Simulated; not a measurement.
Bader charge (e) of the atoms of the slab's upper half, from the top down, for a constructed model of the (111) surface of fcc Rh, a layer of Al in place of the third plane (bottom of the slab: a bare face, its two planes held).

Computed with PBE (plane waves to 420 eV, PAW).

Model: 6-atom slab, 10.8 Å thick at the start with caps and adatoms (thin: gaps and levels are the slab's own), 16x16x1 mesh, Fermi-Dirac 0.1 eV, dipole correction, 2 atoms held, the rest relaxed; start symmetry kept, larger cells not searched; no spin, no spin-orbit, no U. In PBE it lies 0.54 eV a 1x1 cell over the lowest computed structure of the same composition (a layer of Al in place of the second plane).

Problem. The atoms and their depths (Å) are Rh6 0.00, Rh5 2.23, Al4 4.27. Give the Bader charge (e) of each.

Solution. Rh6 -0.05, Rh5 -0.87, Al4 1.87.
